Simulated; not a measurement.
**Generalised stacking-fault line: GaN (zinc blende, the less common polytype), {110} plane, cut in the gap of 1.61 Å between GaN and GaN layers, slip along 1/2<110>**

Calculation: PBE (plane waves to 420 eV, PAW).

One fault in a tilted periodic cell of 10 layers (16.082 Å high, held); atoms relax along the normal alone, which with the held height raises the peaks somewhat. Slip vector 3.216 Å long. k-points: Γ-centred 6×8×2 mesh; occupations: Fermi-Dirac, 0.050 eV; spin polarisation not allowed. No spin-orbit coupling.

| fraction of slip | γ (mJ/m²) |
|---|---|
| 0.000 | 0 |
| 0.083 | 137 |
| 0.167 | 542 |
| 0.250 | 1189 |
| 0.333 | 1965 |
| 0.417 | 2615 |
| 0.500 | 2866 |
| 0.583 | 2615 |
| 0.667 | 1965 |
| 0.750 | 1189 |
| 0.833 | 542 |
| 0.917 | 137 |

```
Property                                                                                             Value
--------------------------------------------------------------------------  ------------------------------
highest fault energy on the line                                            2870 mJ/m² at 0.50 of the slip
inner minima (faults that can rest on this line)                               none on the points computed
steepest rise (ideal shear stress of rigid slip, from neighbouring points)                          29 GPa
pressure of the held cell at the peak                                                            -0.20 GPa
```
